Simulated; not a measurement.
**WSi2: tensor shear ε_xz = +4.00 %**

The reference is WSi₂ (space group I4/mmm, No. 139; a = 3.229 Å, c = 7.867 Å). Axes: x, y, z lie along a, b, c of the conventional cell.

Modification: tensor shear ε_xz = +4.00 % (engineering shear γ = 0.0800); the atoms relax in the strained cell.

All numbers come from PBE, PAW, 420 eV (without spin-orbit coupling). Γ-centred 20×20×20 mesh, Fermi–Dirac width 0.05 eV.

The volume per atom decreases by 0.02 Å³ to 13.65 Å³ and the space group becomes C2/m (No. 12) (base: I4/mmm (No. 139)). The shortest interatomic distance decreases by 0.039 Å, from 2.603 Å to 2.564 Å and the energy rises by 54 meV/atom. The band gap is still zero and the largest internal atomic displacement amounts to 0.011 Å. The stress (xx, yy, zz, yz, xz, xy; compression positive) amounts to (1.6, 1.3, 1.5, 0.0, -15.5, 0.0) GPa (rough).

Cost of the whole job for the changed cell (relaxation, final SCF and bands): around 5 core-minutes (rough).

Without a gap, meshes like the base's 20×20×20 leave anisotropic stresses uncertain by several tenths of a GPa, and small strain energies with them. No phonon test of stability was made. All final runs are without spin polarisation.
